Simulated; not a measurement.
# Rh: energy against strain

Rh (fcc, Fm-3m, 14.068 Å³/atom at rest) under an equal strain ε in the (111) plane with the normal axis free, as in a coherent film. PBE in a plane-wave DFT program (PAW, default set), 420 eV, 29×29×29 Γ-centred mesh, Fermi-Dirac smearing 0.10 eV; ions are relaxed within the symmetry of each cell.

Here s stands for strain and y for E less E0.

| strain (%) | E less E0 (meV/atom) |
|---|---|
| -1.25 | 7.35 |
| -0.83 | 3.01 |
| -0.42 | 0.62 |
| 0.00 | 0.00 |
| 0.42 | 1.12 |
| 0.83 | 3.82 |
| 1.25 | 8.15 |
| 2.50 | ? |

Taking a parabola for y over the 7 complete rows: Least squares gives y = -0.003 + 0.3877·s + 4.9620·s². Residuals (row less fit): 0.085, -0.084, -0.089, 0.003, 0.085, 0.083, -0.085; standard error 0.104 (degrees of freedom: 4). Twice the quadratic coefficient over the volume, 2 × 4.9620 meV × 10⁴ × 0.1602 / 14.068 Å³, is twice the biaxial elastic modulus of this plane = 1130 ± 15 GPa.

Question: What does the fit predict for y at s = 2.50, and how far is the calculated value from it?

Answer: y = -0.003 + 0.3877 × 2.50 + 4.9620 × 2.50² = 31.979 meV/atom. The calculation gives 29.60 meV/atom, 2.379 meV/atom below the prediction (8.0 % of the range of y in the table). The row lies outside the fitted rows, so this is an extrapolation. From the scatter of the fitted rows alone, a prediction at this place has a standard error of 0.399 meV/atom, so the miss is 6.0 times that.

One order more, fitted to all 13 runs of the series, follows each within 0.02, so the miss is the next term of a smooth law. In a metal these values are sensitive to mesh and smearing; energies are taken to zero smearing, stresses follow the free energy. Rows are the converged runs of the series near zero and its far end; series whose fitted rows scatter by over a few per cent of the range, as at a crossing or softening among them, aren't shown in this form. Most that stay on the fit to the last digits aren't either.
